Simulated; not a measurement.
Take YN in the rock salt structure (space group Fm-3m, No. 225; a = 4.9060 Å) as the base. Axes: x, y, z lie along the cube axes.

Calculations: Kohn–Sham DFT with the PBE functional, run with PAW and 420 eV plane waves, without spin-orbit coupling, earlier PAW set.

For the base:

```
Property                      Value
------------  ---------------------
Pressure                   0.00 GPa
Valley order  X along ⟨100⟩ 0.21 eV
```

One thing is altered: biaxial strain +2.71 %, plane normal [001], relaxed out of plane (Cartesian); in-plane vectors clamped, the third vector and the atoms free.

Estimate the effect on the pressure, valley order and ratio −ε⊥/ε∥.

The pressure (mean of the normal stresses, compression positive) goes from zero to -5.34 GPa; the valley order (the lowest conduction-band minima on the path, energy above the VBM, named in the base's zone) changes from X along ⟨100⟩ 0.21 eV to X along [001] 0.09 eV; X along [100] 0.21 eV; the ratio −ε⊥/ε∥ comes out as 0.49.

The levels and masses belong to the bands next to the band gap. Whether these cells are dynamically stable was not tested.
